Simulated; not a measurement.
Results of r²SCAN+rVV10 (plane waves, PAW) for chalcopyrite LiInTe₂.

Run with plane-wave cutoff 560 eV, 8×8×8 k mesh, Fermi–Dirac smearing 0.01 eV, scalar-relativistic PAW data made under PBE.

Energies at three volumes about the minimum:

| V (Å³/atom) | E − E_lowest (meV/atom) |
|---|---|
| 32.012 | 1.15 |
| 32.665 | 0.00 |
| 33.318 | 1.11 |

Question: Fit a parabola by hand: where is the minimum, and what is the bulk modulus?

Answer: Slopes: (0.00 − 1.15)/(32.665 − 32.012) = -1.761 and (1.11 − 0.00)/(33.318 − 32.665) = 1.700 meV/Å³. Curvature E″ = 2 × (1.700 − (-1.761))/(33.318 − 32.012) = 5.300 meV/Å⁶. From the middle of the first interval, the slope vanishes at V0 = 32.3385 − (-1.761)/5.300 = 32.671 Å³/atom. B = V0 E″ = 32.671 × 5.300 meV/Å³ × 0.1602 GPa per meV/Å³ = 27.7 GPa. The full Birch–Murnaghan fit to all volumes gives V0 = 32.659 Å³/atom and B0 = 27.7 GPa.

Shape and atoms are relaxed at each volume.

Note: the bulk modulus comes from volumes at which shape and atoms were relaxed.
